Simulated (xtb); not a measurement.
xtb 6.7.1, GFN2-xTB: Zr(OEt)2(MeCp)2 (CC[O][Zr+2][O]CC.C[c-]1cccc1.C[c-]1cccc1), 43 atoms. The geometry is a generated start, not checked to be a minimum at this level.

```
Property                   Value
-----------------  -------------
run flags                 --grad
method                  GFN2-xTB
--acc                1 (default)
--etemp (K)        300 (default)
basis functions              106
valence electrons            104
```

Charge 0 and multiplicity 1 are set for this test and not shown to be the ground state.

One run each on 1 thread. Values of broydamp tried: 0.02, 0.05, 0.1, 0.2, 0.4 (default), 0.6, 0.8, 1.

Question: How does the count of SCC iterations change with broydamp, and where is it least?

Answer: Fewest SCC iterations, within one of each other: 0.2 with 14, 0.4 (default) with 13, 0.6 with 13, 0.8 with 14, 1 with 14. The count rises to 21 at 0.02. All converge to one solution.

```tsv
broydamp	SCC iterations	end
0.02	21	same solution
0.05	18	same solution
0.1	17	same solution
0.2	14	same solution
0.4 (default)	13	same solution
0.6	13	same solution
0.8	14	same solution
1	14	same solution
```
